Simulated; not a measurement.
Base system: BaTiO3 in the cubic perovskite structure (space group Pm-3m, No. 221; a = 3.970 Å). Axes: x, y, z lie along the cube axes.

Calculations: plane-wave PAW DFT at the PBEsol level (unnamed code 420 eV), scalar-relativistic without spin-orbit coupling.

Before the change:

| Item | Value |
|---|---|
| Band gap | 1.82 eV |

One thing is altered: a pure shear with ε_xy = ε_yx = 0.0200; the atoms relax in the strained cell.

Question: What does the calculation give for the energy relative to the base, stress, valence-band top at Γ and band gap after the change?

Answer: The energy grows by 7.8 meV/atom; the stress (xx, yy, zz, yz, xz, xy; compression positive) amounts to (0.19, 0.19, 0.08, 0.00, 0.00, -5.05) GPa; the valence-band top at Γ (three highest levels, from the VBM) amounts to 0.00, -0.14, -0.24 eV; the band gap drops by 0.133 eV (1.82 eV → 1.68 eV).

Stability against distortions was not tested. All final runs are without spin polarisation. Many cubic perovskites are stable only at high temperature; tilts and polar distortions were not tested. This is not the structure that BaTiO3 has at room temperature and ambient pressure.
